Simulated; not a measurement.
## BeS, response to strain

The reference is BeS in the zinc blende structure (space group F-43m, No. 216; a = 4.838 Å). Axes: x, y, z lie along the cube axes.

Strains are applied to the cell and any free atomic positions relax; under biaxial strain the out-of-plane vector relaxes too.

Calculations: PBEsol/PAW, no SOC.

Notes on the quantities. energy relative to the base: free energy F.

| biaxial strain, plane normal [001], relaxed out of plane (%) | energy relative to the base (meV/atom) |
|---|---|
| 0 | 0.0 |
| 0.5 | 0.4 |
| 1 | 1.5 |
| 1.5 | 3.3 |
| 2 | ? |
| 2.5 | 9.0 |
| 3 | 12.8 |

**Question.** Fit ΔE = Aε² + Bε³ (ε in %) to the rows shown and predict the withheld row.

**Answer.** Least squares on the printed values gives A = 1.52 and B = -0.034 meV/atom (largest residual 0.0 meV/atom); this predicts 5.8 meV/atom, and the run gives 5.8 meV/atom, in agreement.

No phonon test of stability was made.
